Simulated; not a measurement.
```yaml
crystal:
  lattice:
    - [3.84601, 0.00000, 0.00000]
    - [-1.92300, 3.33074, 0.00000]
    - [0.00000, 0.00000, 75.60694]
  atoms:
    - { symbol: Zn, position: [0.00000, 0.00000, 0.00009] }
    - { symbol: S, position: [0.00000, 0.00000, 0.03131] }
    - { symbol: Zn, position: [0.66667, 0.33333, 0.04173] }
    - { symbol: S, position: [0.66667, 0.33333, 0.07290] }
    - { symbol: Zn, position: [0.33333, 0.66667, 0.08331] }
    - { symbol: S, position: [0.33333, 0.66667, 0.11448] }
    - { symbol: Zn, position: [0.00000, 0.00000, 0.12495] }
    - { symbol: S, position: [0.00000, 0.00000, 0.15618] }
    - { symbol: Zn, position: [0.33333, 0.66667, 0.16665] }
    - { symbol: S, position: [0.33333, 0.66667, 0.19787] }
    - { symbol: Zn, position: [0.00000, 0.00000, 0.20834] }
    - { symbol: S, position: [0.00000, 0.00000, 0.23956] }
    - { symbol: Zn, position: [0.33333, 0.66667, 0.25004] }
    - { symbol: S, position: [0.33333, 0.66667, 0.28125] }
    - { symbol: Zn, position: [0.00000, 0.00000, 0.29173] }
    - { symbol: S, position: [0.00000, 0.00000, 0.32295] }
    - { symbol: Zn, position: [0.33333, 0.66667, 0.33342] }
    - { symbol: S, position: [0.33333, 0.66667, 0.36465] }
    - { symbol: Zn, position: [0.00000, 0.00000, 0.37506] }
    - { symbol: S, position: [0.00000, 0.00000, 0.40623] }
    - { symbol: Zn, position: [0.66667, 0.33333, 0.41664] }
    - { symbol: S, position: [0.66667, 0.33333, 0.44782] }
    - { symbol: Zn, position: [0.33333, 0.66667, 0.45828] }
    - { symbol: S, position: [0.33333, 0.66667, 0.48951] }
    - { symbol: Zn, position: [0.66667, 0.33333, 0.49998] }
    - { symbol: S, position: [0.66667, 0.33333, 0.53120] }
    - { symbol: Zn, position: [0.33333, 0.66667, 0.54168] }
    - { symbol: S, position: [0.33333, 0.66667, 0.57289] }
    - { symbol: Zn, position: [0.66667, 0.33333, 0.58337] }
    - { symbol: S, position: [0.66667, 0.33333, 0.61459] }
    - { symbol: Zn, position: [0.33333, 0.66667, 0.62506] }
    - { symbol: S, position: [0.33333, 0.66667, 0.65628] }
    - { symbol: Zn, position: [0.66667, 0.33333, 0.66676] }
    - { symbol: S, position: [0.66667, 0.33333, 0.69798] }
    - { symbol: Zn, position: [0.33333, 0.66667, 0.70839] }
    - { symbol: S, position: [0.33333, 0.66667, 0.73957] }
    - { symbol: Zn, position: [0.00000, 0.00000, 0.74997] }
    - { symbol: S, position: [0.00000, 0.00000, 0.78115] }
    - { symbol: Zn, position: [0.66667, 0.33333, 0.79162] }
    - { symbol: S, position: [0.66667, 0.33333, 0.82284] }
    - { symbol: Zn, position: [0.00000, 0.00000, 0.83332] }
    - { symbol: S, position: [0.00000, 0.00000, 0.86454] }
    - { symbol: Zn, position: [0.66667, 0.33333, 0.87501] }
    - { symbol: S, position: [0.66667, 0.33333, 0.90623] }
    - { symbol: Zn, position: [0.00000, 0.00000, 0.91670] }
    - { symbol: S, position: [0.00000, 0.00000, 0.94792] }
    - { symbol: Zn, position: [0.66667, 0.33333, 0.95839] }
    - { symbol: S, position: [0.66667, 0.33333, 0.98961] }
```

Computed with PBE (plane waves to 420 eV, PAW). No spin–orbit coupling; PBE gaps are too small against experiment. Its k-point mesh 9×9×1, Fermi–Dirac width 0.01 eV.

Task: Which polytype is this, and how does it compare with the cubic form?

Result: ZnS 24R (hcchhhhh), stacking ACBABABABACBCBCBCBACACAC, hexagonality 75 %, space group R3m (a stacking that need not occur in nature); +2.1 meV/atom against 3C, layer spacing over a = 0.8191 (ideal 0.8165).
